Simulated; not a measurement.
# Cu under a change: Hg on a Cu site, symmetric start

The reference is an 8-atom supercell of Cu in the fcc (Cu type) structure (space group Fm-3m, No. 225; a = 3.6297 Å) at its relaxed geometry.

Modification: one Cu atom is replaced by Hg, atoms relaxed at fixed cell.

All numbers come from PBE (PAW, no spin-orbit coupling). k-mesh 8×8×8 (Γ-centred); smearing 0.05 eV (Fermi–Dirac).

The pressure grows by 16.26 GPa, from 0.1 GPa to 16.3 GPa and the energy gained by relaxation amounts to 0.00 eV. The mean distance from the defect site to its nearest host atoms stays 257 pm. Symmetry forces both results: every atom of this cell sits on a site fixed by symmetry and the cell is held, so no atom can move. They don't show that Hg fits the Cu site without strain, as the pressure makes plain.

In so small a cell the defect repeats every few ångströms: this is an ordered compound, not a dilute defect. The defect started on the symmetric site and kept its symmetry, so it may sit on a saddle. The final runs are not spin-polarised. The defect cell is not spin-polarised.
